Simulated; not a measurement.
Consider SiS2 (space group I-42d, No. 122; a = 5.556 Å, c = 8.694 Å). Axes: x, y, z lie along a, b, c of the conventional cell.

Level of theory: r2SCAN, PAW, 500 eV (spin-orbit coupling left out), earlier PAW set.

Before the change:

| Quantity | Value |
|---|---|
| Pressure | 0.00 GPa |
| Electron mass | 0.38 mₑ along c, 0.61 mₑ across (at Γ) |
| Band gap | 3.54 eV |

One thing is altered: a pure shear with ε_yz = ε_zy = -0.0050, atoms relaxed at fixed cell.

Task: What does the calculation give for the pressure, electron mass and band gap after the change?

Result: The pressure (mean of the normal stresses, compression positive) is nearly the same (0.00 GPa against 0.01 GPa); the electron mass changes from 0.38 mₑ along c, 0.61 mₑ across (at Γ) to 0.38 mₑ along z, 0.61 mₑ across (at Γ); the band gap is still 3.54 eV.

The cells carry an imposed strain or load. Effective masses come from finite differences of ±0.01 Å⁻¹. Stability against distortions was not tested.
